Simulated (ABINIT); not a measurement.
Input and output of a self-consistent single point for the (001) slab of LiCl (cut from a parent of space group no. 225; 4 atoms in the cell) (ABINIT).

Method: PBEsol, norm-conserving pseudopotentials (PseudoDojo nc-sr-04 PBEsol standard) (plane waves; ABINIT).

```
CELL_PARAMETERS angstrom
      3.64543     0.00000     0.00000
     -3.64543     3.64543     0.00000
      0.00000     0.00000    16.57769
ATOMIC_POSITIONS crystal
  Cl 0.00000 0.50000 0.57775
  Cl 0.00000 0.00000 0.42225
  Li 0.00000 0.00000 0.57775
  Li 0.00000 0.50000 0.42225
```

Reference input (self-consistent single point, DFT, PBEsol, plane waves, norm-conserving pseudopotentials (PseudoDojo nc-sr-04 PBEsol standard)): pseudos = [Cl.upf, Li.upf]; ecut = 37 Ha; occopt = 3; tsmear = 0.05 eV; ngkpt = 4 4 1; nshiftk = 1; shiftk = 0 0 0; potentials = PseudoDojo nc-sr-04 PBEsol standard; nband = 15; kptopt = 1; nstep = 50; toldfe = 1e-09 Ha. This run's input differs from it in these lines:

```diff
@@ -22,3 +22,3 @@
 kptopt 1
-ngkpt 4 4 1
+ngkpt 11 11 1
 nshiftk 1
```

The program printed (abridged):

```
--- !BeginCycle
solver: {iscf: 7, nstep: 50, nline: 4, wfoptalg: 0, }
tolerances: {toldfe: 1.00E-09, }
...

     iter   Etot(hartree)      deltaE(h)  residm     vres2
 ETOT  1  -47.210001094794    -4.721E+01 1.509E-01 3.015E+03
 ETOT  2  -47.278011036705    -6.801E-02 8.280E-03 9.261E+02
 ETOT  3  -47.280277031411    -2.266E-03 8.269E-04 7.589E+02
 ETOT  4  -47.280883507627    -6.065E-04 7.312E-04 5.267E+02
 ETOT  5  -47.281245544746    -3.620E-04 7.514E-04 3.574E+02
   [... 28 lines left out ...]
 ETOT 34  -47.281568822825     2.716E-09 2.423E-06 1.155E-02
 ETOT 35  -47.281568827693    -4.868E-09 1.597E-06 3.215E-03
 ETOT 36  -47.281568827817    -1.240E-10 1.033E-06 2.269E-03
 ETOT 37  -47.281568827266     5.506E-10 6.201E-07 2.971E-03
 At SCF step   37, etot is converged :
  for the second time, diff in etot=  5.506E-10 < toldfe=  1.000E-09

 Cartesian components of stress tensor (hartree/bohr^3)
  sigma(1 1)=  4.51962231E-05  sigma(3 2)=  0.00000000E+00
  sigma(2 2)=  4.51962230E-05  sigma(3 1)=  0.00000000E+00
  sigma(3 3)=  1.40015858E-05  sigma(2 1)=  5.39077091E-15

 ----iterations are completed or convergence reached----

 reduced coordinates (array xred) for    4 atoms
       0.000000000000      0.499999999998      0.577745999999
       0.000000000000     -0.000000000002      0.422254000001
       0.000000000000     -0.000000000002      0.577745999999
       0.000000000000      0.499999999998      0.422254000001
 cartesian forces (eV/Angstrom) at end:
    1      0.00000000000000     0.00000000000000     0.15211998144155
   [... lines left out ...]
 Fermi (or HOMO) energy (hartree) =  -0.01402   Average Vxc (hartree)=  -0.12442
 Fermi (or HOMO) energy (eV) =  -0.38159   Average Vxc (eV)=  -3.38571
   [... lines left out ...]
total_energy        : -4.72815688272664E+01
total_energy_eV     : -1.28659691886176E+03
band_energy         : -1.19501196131699E+01
...

-Cartesian components of stress tensor (GPa)         [Pressure= -1.0238E+00 GPa]
- sigma(1 1)=  1.32971857E+00  sigma(3 2)=  0.00000000E+00
- sigma(2 2)=  1.32971857E+00  sigma(3 1)=  0.00000000E+00
- sigma(3 3)=  4.11940807E-01  sigma(2 1)=  1.58601929E-10

 Calculation completed.
```

The run converged in 37 iterations. Against the reference run the free energy drops by 1.4 meV/atom, the largest force stays at 0.371 eV/Å and the gap on the mesh goes from 5.437 to 5.416 eV.

The starting cell has typed, rounded lattice constants, without a prior relaxation at this level. The slab is cut from that crystal, and its faces are unrelaxed. Its lattice was rescaled by up to half a per cent. Spin polarisation is off, though cut faces can carry moments; a gap of a slab can lie between surface states.

Cost on one core of a shared machine: roughly 10 min.
